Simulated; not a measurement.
Consider GaN in the zinc blende structure (space group F-43m, No. 216; a = 4.498 Å).

Structures relaxed with DFT with PBEsol, PAW potentials and a 420 eV plane-wave cutoff, spin-orbit coupling left out.

Base:

Simulated powder pattern, Cu Kα, λ = 1.54184 Å (kinematic, ideal powder, no thermal factors, no anomalous dispersion; the 10 strongest lines at most, above 2 %, up to 2θ = 90°):

| 2θ (°) | I/Imax (%) | hkl |
|---|---|---|
| 34.54 | 100 | (111) |
| 40.09 | 33 | (200) |
| 57.99 | 41 | (220) |
| 69.28 | 37 | (311) |
| 72.84 | 7.7 | (222) |
| 86.56 | 6.1 | (400) |

One thing is altered: Al replaces 25.0 % of the Ga, ordered in a cell of 8 atoms (starting symmetry R3m) and fully relaxed.

Starting cell:

```
CELL_PARAMETERS angstrom
     -2.23429     0.00000    -2.23429
     -2.23429     2.23429     0.00000
      4.46858     6.70287    -6.70287
ATOMIC_POSITIONS crystal
  N  0.93750 0.93750 0.18750
  N  0.18750 0.18750 0.43750
  N  0.43750 0.43750 0.68750
  N  0.68750 0.68750 0.93750
  Ga 0.00000 0.00000 0.00000
  Al 0.25000 0.25000 0.25000
  Ga 0.50000 0.50000 0.50000
  Ga 0.75000 0.75000 0.75000
```

Predict the new powder pattern.


Simulated powder pattern, Cu Kα, λ = 1.54184 Å (kinematic, ideal powder, no thermal factors, no anomalous dispersion; the 10 strongest lines at most, above 2 %, up to 2θ = 90°):

```
2θ (°)   d (Å)  I/Imax (%)       hkl
------  ------  ----------  --------
8.57    10.318          17     (003)
17.19    5.159         4.3     (006)
32.86    2.726         3.0     (101)
33.25    2.695         2.8     (012)
34.78    2.580         100     (104)
40.37    2.234          30     (018)
58.42    1.580          43     (110)
69.81    1.347          36     (024)
73.41    1.290         7.2     (208)
87.28    1.117         6.3  (0 2 16)
```

The indices refer to each structure's own conventional cell; one index is shown for lines that coincide. The space group is now R3m (No. 160).

Each cell is one ordered arrangement of few atoms, which overstates ordering effects compared with a random alloy. Whether these cells are dynamically stable was not tested. This is not the structure that GaN has at room temperature and ambient pressure.
